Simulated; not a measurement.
Consider MnO in the rock salt structure (space group Fm-3m, No. 225; a = 4.4388 Å; ferromagnetic; relaxed with 0.1 eV smearing). Axes: x, y, z lie along the cube axes.

Level of theory: DFT with PBE, PAW potentials and a 420 eV plane-wave cutoff, no spin-orbit coupling.

Base values:

```
Item                           Value
-------------------  ---------------
Largest site moment           4.0 μB
Space group          Fm-3m (No. 225)
Pressure                     0.0 GPa
```

Modification: compressive biaxial strain of 2.06 % in the plane normal to [110], as in epitaxy on a mismatched substrate; the out-of-plane cell vector and the atoms relax.

Q: What happens to the out-of-plane strain, largest site moment, space group and pressure?

A: The out-of-plane strain comes out as +1.96 %; the largest site moment shrinks by 0.1 μB to 3.9 μB; the space group changes from Fm-3m (No. 225) to Immm (No. 71); the pressure goes from zero to 2.5 GPa.

No symmetry-breaking start was tried, so stability is untested. No Hubbard U is applied, and the spin state is the run's own (MnO ferromagnetic); this ferromagnetic state is metallic, whereas real MnO is an antiferromagnetic insulator at low temperature.
